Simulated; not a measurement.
Consider Sc in the hcp (Mg type) structure (space group P6_3/mmc, No. 194; relaxed with 0.1 eV smearing).

```xyz
2
Lattice="3.3179 0.0000 0.0000 -1.6590 2.8734 0.0000 0.0000 0.0000 5.1860" Properties=species:S:1:pos:R:3 pbc="T T T"
Sc     1.6590     0.9578     3.8895
Sc     0.0000     1.9156     1.2965
```

Cartesian axes are those of the cell as printed.

Method: PBE, without spin-orbit coupling.

Now apply this change: the cell is compressed by 2.00 % along x with no lateral relaxation, atoms relaxed at fixed cell.

Q: Predict the new stress and energy relative to the base.

A: The stress (xx, yy, zz, yz, xz, xy; compression positive) amounts to (2.1, 0.8, 0.6, 0.0, 0.0, 0.0) GPa; the energy grows by 3.2 meV/atom.

The cells carry an imposed strain or load. No phonon test of stability was made. All final runs are without spin polarisation.
